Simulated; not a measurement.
Run on BaCdSbF (P4/nmm, 8 atoms in the cell): zone-centre phonon calculation.

Computed with LDA (PW92), default PAW files made with PBE (plane waves).

```xyz
8
Lattice="4.6095 0.0000 0.0000 0.0000 4.6095 0.0000 0.0000 0.0000 9.7573" Properties=species:S:1:pos:R:3 pbc="T T T"
Ba     0.0000     2.3047     6.2495
Ba     2.3047     0.0000     3.5079
Cd     2.3047     2.3047     0.0000
Cd     0.0000     0.0000     0.0000
Sb     0.0000     2.3047     1.8013
Sb     2.3047     0.0000     7.9560
F      2.3047     2.3047     4.8787
F      0.0000     0.0000     4.8787
```

Reference input (self-consistent single point, DFT, LDA (PW92), plane waves, default PAW files made with PBE): basis.ecutwfc = 420 eV; kpoints.mp_grid.grid = 6 6 3; hamiltonian.xc = lda; hamiltonian.pseudopotentials = {kind: paw} (the program's default PAW files); scf.occupations.method = fermi_dirac; scf.occupations.width = 0.02 eV. This run's input differs from it in these lines:

Input:
```diff
@@ -23,7 +23,7 @@
 scf:
-  occupations: { method: fermi_dirac, width: 0.02 }
-output:
-  forces: true
-  eigenvalues: true
-  stress: true
+  occupations: { method: fixed }
+phonons:
+  method: dfpt
+  dielectric: true
+  rigid_motions: translations
```

Output (repeated stretches shortened):

```
SCF iter   1: F=—  HF=-42063.209932 eV  |F-HF|=—  |Δ(HF+E_count)|=         —  Δρ=1.05e-2  dr2=1.69e-1  ethr=1.77e-3  ⟨swp⟩=4.9  Hψ=8315  notcnv=0  defer=345
all-band conjugate gradients solve this SCF's bands
preconditioner: auto → Resta (q_TF=auto, 2.432 Å⁻¹)
SCF iter   2: F=—  HF=-42063.166294 eV  |F-HF|=—  |Δ(HF+E_count)|=   4.36e-2  Δρ=3.60e-3  dr2=1.11e-2  ethr=1.62e-4  ⟨swp⟩=2.0  Hψ=5059  notcnv=0  defer=357
   [... lines left out ...]
SCF iter   7: F=—  HF=-42063.164161 eV  |F-HF|=—  |Δ(HF+E_count)|=   1.49e-4  Δρ=5.87e-6  dr2=9.16e-8  ethr=1.55e-9  ⟨swp⟩=2.0  Hψ=4386  notcnv=0  defer=240
SCF iter   8: F=—  HF=-42063.164161 eV  |F-HF|=—  |Δ(HF+E_count)|=   1.63e-8  Δρ=1.44e-6  dr2=4.94e-9  ethr=8.80e-11  ⟨swp⟩=2.0  Hψ=4331  notcnv=0  defer=240
SCF iter   9: F=—  HF=-42063.164161 eV  |F-HF|=—  |Δ(HF+E_count)|=  1.02e-10  Δρ=3.89e-7  dr2=3.97e-10  ethr=4.75e-12  ⟨swp⟩=2.0  Hψ=4335  notcnv=0  defer=240
SCF iter  10: F=-42063.164161 eV  HF=-42063.164161 eV  |F-HF|=7.28e-12  |Δ(HF+E_count)|=  1.46e-11  Δρ=1.14e-7  dr2=3.40e-11  ethr=1.00e-12  ⟨swp⟩=17.4  Hψ=21507  notcnv=0
SCF 1 converged in 10 iterations: F = -42063.164161 eV  dr2 = 3.40e-11
DFPT response loops at Γ: preconditioner auto → Resta (q_TF=auto, 2.432 Å⁻¹)  ε∞=20.5 (no band partly filled) …
── the response to a field inside a basis, on 16×16×8 k-points: an SCF that follows is theirs, and a resumed run solves both again ──
Crystal: 8 atoms, lattice volume = 207.316 Å³
Bands: 53, of which v1, the nominal top of the filled ones, is band 52 counted from 1 (51 counted from 0)
k-points: 144 of 2048
Initial density: handed on by an earlier stage of this run
Initial wavefunctions: pseudopotential atomic-orbital guess (no wavefunctions were taken with the density)
Eigensolver: Dense (144 Hₖ)
   [... lines left out ...]
Crystal: 8 atoms, lattice volume = 207.316 Å³
Crystal: 8 atoms, lattice volume = 207.316 Å³
WARN: field response: inside a basis, on 10×10×6 points, memory doesn't hold the 16×16×8 that were asked …
WARN: field response: ε∞ stands inside a basis, on 10×10×6 points …
Free energy (F): -42063.164161 eV
Fermi energy:    9.571195 eV
   [... lines left out ...]
        -15.63      2             0.0000
         49.38      1             0.0404
         49.54      1             0.0071
   [... 14 lines left out ...]
  optical modes at Γ + LO–TO along q̂ = [0.0000, 0.0000, 1.0000]:
      ω (cm⁻¹)  modes    IR ((D/Å)²/amu)
        -15.63      2             0.0000
         49.38      2             0.0808
         66.76      1             0.4548
   [... 11 lines left out ...]
```

The ground state converged in 10 iterations; the run's four SCFs took 28 in all.

Summary of the result:
| Item | Value |
|---|---|
| Free energy E − TS (on the zero of these files) | -42063.1642 eV |
| Top of the valence band (on the code's own zero) | 9.57 eV |
| Gap on the k-point mesh | 0.14 eV |
| Zone-centre frequencies (cm⁻¹; negative means imaginary) | -16, -16, 0, 0, 0, 49, 49, 50, 80, 80, 82, 98, 98, 101, 113, 113, 125, 139, 162, 162, 172, 195, 195, 211 |
| ε∞ from the field response on 10×10×6 k-points, not converged: estimated error 0.6 (xx, yy, zz) | 11.2, 11.2, 6.10 |
| Born charges from the same response, estimated error 0.2 e (mean of the diagonal, e) | Ba 3.22, Ba 3.22, Cd 1.71, Cd 1.71, Sb -2.85, Sb -2.85, F -2.08, F -2.08 |

The starting cell comes from a database of computed structures (which also holds hypothetical and non-ambient phases and stackings), without a prior relaxation at this level. Its lattice was rescaled by up to half a per cent. Forces of up to 0.2 eV/Å remain on the atoms, so the small imaginary pair doesn't show that the relaxed crystal is unstable. Spin-orbit coupling is off. The frequencies listed for the zone centre hold no LO-TO term.

Cost on one core of a shared machine: roughly 20 min.
